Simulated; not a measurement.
Consider P in the black-P type structure (space group Cmce, No. 64; layered, stacked along the Cartesian y axis).

```
CELL_PARAMETERS angstrom
      1.65109    -5.34545     0.00000
      1.65109     5.34545     0.00000
      0.00000     0.00000     4.46660
ATOMIC_POSITIONS crystal
  P  0.40091 0.59909 0.58506
  P  0.59909 0.40091 0.41494
  P  0.90091 0.09909 0.91494
  P  0.09909 0.90091 0.08506
```

Cartesian axes are those of the cell as printed.

Computed with r2SCAN+rVV10 (plane waves to 500 eV, PAW, no spin-orbit coupling), earlier PAW set.

For the base:

| Property | Result |
|---|---|
| Pressure | 0.0 GPa |

It is then changed as follows: a pure shear with ε_xy = ε_yx = -0.0063; the atoms relax in the strained cell.

### Question
What does the calculation give for the pressure, largest internal atomic displacement and energy relative to the base after the change?

### Answer
The pressure (mean of the normal stresses, compression positive) remains 0.0 GPa; the largest internal atomic displacement amounts to 0.013 Å; the energy stays essentially unchanged.

Stability against distortions was not tested.

The program is a quantum-chemistry and plane-wave code.
